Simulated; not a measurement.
The parent structure is Pt in the fcc (Cu type) structure (space group Fm-3m, No. 225; a = 3.940 Å). Axes: x, y, z lie along the cube axes.

Calculations: DFT with r2SCAN, PAW potentials and a 500 eV plane-wave cutoff, without spin-orbit coupling.

Base values:

The shortest interatomic distance is 2.786 Å and the pressure comes out as 0.0 GPa.

The change: compressive biaxial strain of 2.23 % in the plane normal to [001], as in epitaxy on a mismatched substrate; the out-of-plane cell vector and the atoms relax.

Task: Predict the new energy relative to the base.

Result: The energy goes up by 13 meV/atom.

Task: Estimate the effect on the shortest interatomic distance.

Result: The shortest interatomic distance falls by 0.062 Å, from 2.786 Å to 2.724 Å.

Task: Predict the new pressure.

Result: The pressure (mean of the normal stresses, compression positive) goes from zero to 4.2 GPa.

Without a gap, meshes like the base's 20×20×20 leave anisotropic stresses uncertain by several tenths of a GPa, and small strain energies with them. No phonon test of stability was made. All final runs are without spin polarisation.
